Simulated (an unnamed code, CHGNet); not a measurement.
# L1₀ (CuAu-type) FePd: lattice parameter a by level of theory

Here a is the edge of the two-atom primitive tetragonal cell, not of the larger four-atom face-centred tetragonal cell often used for L1₀ alloys. No measured value is used here.

```
level (code)                   value (Å)
-----------------------------  ---------
CHGNet-r²SCAN                      2.714
LDA (unnamed code)                       2.635
PBE (unnamed code)                       2.711
PBEsol (unnamed code)                    2.666
r²SCAN (unnamed code)                    2.707
B3LYP (VWN-RPA form) (unnamed code)      2.782
HSE06 (unnamed code)                     2.751
PBE0 (unnamed code)                      2.753
```

Spin-polarised runs: LDA (parallel moments), PBE (parallel moments), PBEsol (parallel moments), r²SCAN (parallel moments), B3LYP (VWN-RPA form) (parallel moments), HSE06 (parallel moments), PBE0 (parallel moments). Cutoffs and k meshes differ between the levels. The unnamed code's density-functional and Hartree–Fock values are scalar-relativistic unless marked +SOC, with PAW data made under PBE.

Machine-learned potentials (CHGNet-r²SCAN) are trained on DFT data: a solid inside that data is no test of them.

The unnamed code is a quantum-chemistry and plane-wave program.
